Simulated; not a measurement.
Structures of equal composition on the (110) surface of germanium: Si on one of 2 surface atoms, Cl on every dangling bond; Si on one of 2 atoms of the third shell, Cl on every dangling bond; Si on one of 2 atoms under the surface, Cl on every dangling bond. The slabs share one bottom face, and each structure is named by its start. These are constructed structures in small cells; real faces may alloy, dewet or reconstruct in larger ones, and not all known structures of the face are among them. Slabs of about 15 Å, Fermi-Dirac smearing of 0.025 eV. Bottom of the slabs: built like the top, H on every dangling bond, free. Relaxed from the named starts with such symmetry as they have, on meshes of like density; energies extrapolated to zero smearing; spin only where a row says so; no spin-orbit coupling, no U. Brackets mark spin-polarised runs, whose order is one that fits the cell. Where a second, spin-polarised start was run, the lower counts.

These are PBE (plane waves to 420 eV, PAW) values and carry that method's errors.

Order them by energy per 1x1 cell (lowest first) at the level PBE.

Si on one of 2 surface atoms, Cl on every dangling bond (0.000 eV), Si on one of 2 atoms under the surface, Cl on every dangling bond (0.383 eV (like top atoms buckled by 0.3 Å)), Si on one of 2 atoms of the third shell, Cl on every dangling bond (0.393 eV)
